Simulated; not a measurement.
We consider cubic perovskite RbCdF3, described by PBE-D4 (PAW).

Run with plane-wave cutoff 520 eV, scalar-relativistic PAW data made under PBE.

Computed at the level's own relaxed cell.

### Question
What does this level give for the volume per atom and lattice parameter a?

### Answer

- volume per atom = 17.86 Å³/atom
- lattice parameter a = 4.469 Å

Note: the relaxation could not lower the start's symmetry, so the cell can be a saddle point above a distorted one.

Static lattice: no zero-point or thermal effects.

The program is a quantum-chemistry and plane-wave code.
